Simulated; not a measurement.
Surface energy of the (321) surface of fcc Ir in its 1x1 cell, outermost plane spacing 0.52 Å in the ideal cut, worked from total energies, which count from the potentials' own zero.

Calculation: PBE (plane waves to 420 eV, PAW).

Set-up: 21 atoms, 10.3 Å thick at the start (thin: gaps and levels are the slab's own); mesh 8x7x1; 0.1 eV smearing; dipole correction on; all atoms relaxed; start symmetry kept, larger cells not searched; no spin, no spin-orbit, no U.

```tsv
quantity	value
slab, Ir21	-250631.4352 eV
bulk cell, Ir, on the slab's in-plane mesh	-11935.3084 eV
area of one face	28.033 Å²
```

Q: What surface energy follows, as the mean over the slab's two faces?

A: the slab holds N = 21 bulk cells, so E(slab) − N·E(bulk) = 10.042 eV. Divided by 2A = 56.07 Å² this is 179.1 meV/Å², and with 1 eV/Å² = 16.02 J/m², γ = 2.87 J/m².
